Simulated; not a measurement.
Given:

```xyz
3
Lattice="4.0935 0.0000 0.0000 -2.0468 3.5451 0.0000 0.0000 0.0000 6.6876" Properties=species:S:1:pos:R:3 pbc="T T T"
Pb     0.0000     0.0000     0.0000
I      0.0000     2.3634     1.9933
I      2.0468     1.1817     4.6943
```

No spin polarisation.

The values are results of r2SCAN+rVV10 (PAW, spin-orbit coupling left out), not measurements. Settings: 8×8×5 k-points, 0.05 eV Fermi–Dirac smearing.

Problem. Estimate the band gap.

Solution. 1.29 eV.

Problem. Estimate the width of the top valence band.

Solution. 2.82 eV.

Problem. What smallest direct gap does the calculation give?

Solution. 2.18 eV.

Spin-orbit coupling, missing from the scalar runs, can matter with I and Pb. Load acts through the strain it causes; cell and atoms are relaxed under it. Whether these cells are dynamically stable was not tested. Competing high-pressure phases were not computed. The cell was made from PbI$_{2}$ in the CdI2 type structure (space group P-3m1, No. 164) by this change: pressure 9 GPa.
